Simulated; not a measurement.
The parent structure is Ge in the diamond structure (space group Fd-3m, No. 227; a = 5.675 Å).

Level of theory: r2SCAN (PAW, spin-orbit coupling left out).

For the base:

The valley order comes out as Γ 0.36 eV; L along ⟨111⟩ 0.43 eV; a point along ⟨100⟩, about 0.9 Å⁻¹ from Γ 0.79 eV.

One thing is altered: 0.0685 electrons added to each cell, a density of 1.5×10^21 cm⁻³, with a uniform compensating background at fixed cell and a 300 K Fermi–Dirac width.

Q: What happens to the Fermi level from band edge?

A: The Fermi level relative to the doped band's edge (positive inside the band; to 0.05 eV) amounts to +0.60 eV.

Q: Predict the new valley order.

A: The valley order (the lowest conduction-band minima on the path, energy above the VBM, named in the base's zone) goes from Γ 0.36 eV; L along ⟨111⟩ 0.43 eV; a point along ⟨100⟩, about 0.9 Å⁻¹ from Γ 0.79 eV to Γ 0.36 eV; L along ⟨111⟩ 0.42 eV; a point along ⟨100⟩, about 0.9 Å⁻¹ from Γ 0.77 eV.

Charged cell with a jellium background: band edges are those of the host's band count, energies are not comparable with the neutral cell, and many-body gap narrowing is missing. The levels and masses belong to the bands next to the band gap. Whether these cells are dynamically stable was not tested.
